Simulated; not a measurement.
# C54 TiSi2 (1 0 0) on silicon (0 0 1) (film strained to the substrate, faces as cut)

A periodic stack without vacuum, C54 TiSi2 (1 0 0) on silicon (0 0 1) (film strained to the substrate, faces as cut): substrate slab Si60, film Si32Ti16, surface cells [[-3, -1], [-1, -2]] and [[-2, -1], [0, -1]], film strained by +1.0 and +4.6 %, faces Si/Si and SiTi/SiTi as cut (like faces can put a slab off its formula). The film's indices take the shortest axis of C54 TiSi2 as a, so the film's normal is that short axis; in the usual setting, where it is b, this plane is (0 1 0).

The start was prepared with a machine-learned potential, and the result is one local minimum, with the in-plane cell held and forces under 0.04 eV/Å; the film can end far from its bulk form.

Computed with PBE (plane waves to 420 eV, PAW). No spin–orbit coupling; the runs are not spin-polarised; PBE gaps are too small against experiment. Its k-point mesh 3×3×1, Fermi–Dirac width 0.05 eV.

| Quantity | Result |
|---|---|
| interface area | 74.8 Å² |
| period | 26.13 Å |
| gaps between the outermost planes at the two interfaces | 1.25 and 1.26 Å |
| Si–Ti contacts across the interfaces within 1.22 times the sum of covalent radii | 14, mean 2.64 Å |
| Si–Si contacts across the interfaces within 1.22 times the sum of covalent radii | 14, mean 2.51 Å |
| hole barrier (PBE) | 0.22 eV |
| electron barrier (PBE) | 0.39 eV |

```
CELL_PARAMETERS angstrom
      8.64830     0.00000     0.12019
      0.00068     8.64868    -0.05185
     -1.04675    -3.04550    26.13283
ATOMIC_POSITIONS crystal
  Si 0.85479 0.58506 0.07636
  Si 0.44098 0.81320 0.07904
  Si 0.65048 0.19248 0.07002
  Si 0.25013 0.39890 0.07476
  Si 0.04514 0.98589 0.07019
  Si 0.67218 0.73970 0.03728
  Si 0.26901 0.92244 0.01966
  Si 0.46386 0.34096 0.02162
  Si 0.03769 0.44969 0.01986
  Si 0.80530 0.97490 0.02093
  Si 0.96113 0.33325 0.17884
  Si 0.55803 0.53455 0.17818
  Si 0.76321 0.93532 0.17690
  Si 0.35444 0.14008 0.18021
  Si 0.16106 0.73630 0.18179
  Si 0.75352 0.40629 0.12689
  Si 0.35057 0.61920 0.12764
  Si 0.55297 0.02823 0.12872
  Si 0.15134 0.20899 0.12464
  Si 0.96400 0.80792 0.12657
  Si 0.86674 0.67474 0.28271
  Si 0.46935 0.87431 0.28388
  Si 0.66705 0.27276 0.28244
  Si 0.26785 0.47687 0.28552
  Si 0.06843 0.07592 0.28447
  Si 0.66397 0.75594 0.22980
  Si 0.26472 0.95681 0.23268
  Si 0.45996 0.35908 0.23193
  Si 0.06406 0.55263 0.23215
  Si 0.86559 0.15225 0.23095
  Si 0.97560 0.41672 0.38785
  Si 0.57965 0.61025 0.38801
  Si 0.77497 0.01245 0.38729
  Si 0.37584 0.21345 0.39011
  Si 0.17407 0.81706 0.38901
  Si 0.77181 0.49242 0.33445
  Si 0.37256 0.69660 0.33750
  Si 0.57041 0.09493 0.33605
  Si 0.17288 0.29459 0.33726
  Si 0.97124 0.89340 0.33549
  Si 0.88829 0.76016 0.49540
  Si 0.48651 0.94076 0.49116
  Si 0.68914 0.34987 0.49235
  Si 0.28630 0.56305 0.49308
  Si 0.07576 0.16127 0.49341
  Si 0.68531 0.82914 0.43975
  Si 0.27647 0.03412 0.44301
  Si 0.48177 0.43477 0.44179
  Si 0.07854 0.63619 0.44116
  Si 0.87869 0.23293 0.43819
  Si 0.00278 0.52080 0.60003
  Si 0.57665 0.62919 0.59843
  Si 0.77099 0.04847 0.60038
  Si 0.36758 0.22986 0.58272
  Si 0.23465 0.99464 0.59908
  Si 0.78976 0.57008 0.54524
  Si 0.38932 0.77683 0.55001
  Si 0.59837 0.15578 0.54082
  Si 0.18496 0.38423 0.54358
  Si 0.99459 0.98336 0.54982
  Si 0.30588 0.56832 0.69650
  Si 0.82597 0.08596 0.69921
  Si 0.47077 0.06694 0.69497
  Si 0.94070 0.55650 0.69829
  Si 0.23768 0.83259 0.74546
  Si 0.72720 0.34119 0.74143
  Si 0.54330 0.83716 0.74330
  Si 0.04898 0.33099 0.74255
  Si 0.30481 0.09802 0.78789
  Si 0.79827 0.60574 0.78754
  Si 0.48662 0.60314 0.78653
  Si 0.98709 0.10031 0.78805
  Si 0.20304 0.30898 0.65963
  Si 0.68649 0.85312 0.65418
  Si 0.54936 0.29828 0.65479
  Si 0.08395 0.75451 0.65635
  Si 0.31413 0.62854 0.87850
  Si 0.80294 0.13713 0.87461
  Si 0.49784 0.13298 0.87668
  Si 0.99218 0.63867 0.87754
  Si 0.21588 0.88385 0.92074
  Si 0.73468 0.40177 0.92362
  Si 0.56968 0.90306 0.92501
  Si 0.10138 0.41327 0.92169
  Si 0.35431 0.11688 0.96579
  Si 0.83851 0.66115 0.96046
  Si 0.49158 0.67171 0.96518
  Si 0.95695 0.21567 0.96345
  Si 0.24303 0.36402 0.83247
  Si 0.73622 0.87185 0.83211
  Si 0.55449 0.36702 0.83341
  Si 0.05409 0.86942 0.83200
  Ti 0.62877 0.57559 0.69419
  Ti 0.14107 0.05568 0.69659
  Ti 0.38995 0.33316 0.74293
  Ti 0.88929 0.83426 0.73679
  Ti 0.64344 0.10397 0.78501
  Ti 0.14341 0.59819 0.78756
  Ti 0.38197 0.79951 0.65259
  Ti 0.88417 0.30280 0.64838
  Ti 0.65124 0.63683 0.87711
  Ti 0.15189 0.13542 0.88318
  Ti 0.41249 0.39441 0.92590
  Ti 0.89993 0.91412 0.92343
  Ti 0.65879 0.17046 0.96745
  Ti 0.15715 0.66713 0.97162
  Ti 0.39771 0.86603 0.83500
  Ti 0.89760 0.37145 0.83250
```
